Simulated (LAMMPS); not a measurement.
One deposition recipe with several potentials: 320 Al atoms arriving one at a time, 3 ps apart with 0.2 eV each, on the (001) face of Al (fcc) held at 470 K. The slab is not the same in every run: its area runs from 984 to 1095 Å² with the potential, and its thickness differs too.

The levels:
- EAM-type AlCu.adp: classical MD, pair style adp, file AlCu.adp (LAMMPS); Apostol and Mishin, Phys Rev B 83, 054116 (2011)
- EAM-type AlCu.eam.alloy: classical MD, pair style eam/alloy, file AlCu.eam.alloy (LAMMPS); Cai and Ye, Phys Rev B, 54, 8398-8410 (1996)
- EAM-type AlFe_mm.eam.fs: classical MD, pair style eam/fs, file AlFe_mm.eam.fs (LAMMPS); Mendelev, Srolovitz, Ackland and Han, J Mater Res 20, 208-218 (2005)
- EAM-type Al_jnp.eam: classical MD, pair style eam, file Al_jnp.eam (LAMMPS); Jacobsen, Norskov and Puska, Phys Rev B, 35, 7423 (1987)
- EAM-type Al_mm.eam.fs: classical MD, pair style eam/fs, file Al_mm.eam.fs (LAMMPS)
- EAM-type Al_zhou.eam.alloy: classical MD, pair style eam/alloy, file Al_zhou.eam.alloy (LAMMPS); Zhou et al, Acta Mater, 49, 4005 (2001)
- EAM-type NiAlH_jea.eam.alloy: classical MD, pair style eam/alloy, file NiAlH_jea.eam.alloy (LAMMPS); Moody and Baskes, Modell Sim Mater Sci Eng, 3, 289-307 (1995)
- MEAM library.meam-Al: classical MD, pair style meam, file library.meam (library.meam-Al) (LAMMPS); Baskes, Phys Rev B, 46, 2727-2742 (1992)

```
potential                     height                film  roughness  mean coordination inside the film
----------------------------  ------  ------------------  ---------  ---------------------------------
EAM-type AlCu.adp              5.7 Å         crystalline      1.2 Å                               11.9
EAM-type AlCu.eam.alloy        5.0 Å         crystalline     0.79 Å                               12.0
EAM-type AlFe_mm.eam.fs        5.4 Å         crystalline      1.5 Å                               11.6
EAM-type Al_jnp.eam            5.2 Å         crystalline      1.0 Å                               11.9
EAM-type Al_mm.eam.fs          5.2 Å         crystalline      1.2 Å                               11.7
EAM-type Al_zhou.eam.alloy     4.9 Å         crystalline     0.85 Å                               12.0
EAM-type NiAlH_jea.eam.alloy   5.3 Å  partly crystalline     0.29 Å                               10.6
MEAM library.meam-Al           5.9 Å          disordered      1.6 Å                               9.62
```

Caution: growth rates of MD are many orders above those of real deposition.

Caution: the potential EAM-type AlFe_mm.eam.fs is made for dilute Fe in Al.

Caution: the potential EAM-type NiAlH_jea.eam.alloy is made for Ni, Ni3Al and hydrogen in them. With it, more than half of the arriving atoms end below the old surface, so film and substrate are strongly mixed.

Caution: the potential MEAM library.meam-Al is a first-neighbour MEAM set with a 4 Å cutoff, used here without a parameter file and away from the static properties it was fitted to. With it, the share of arriving atoms that stick is 0.93; with the other potentials all stick.
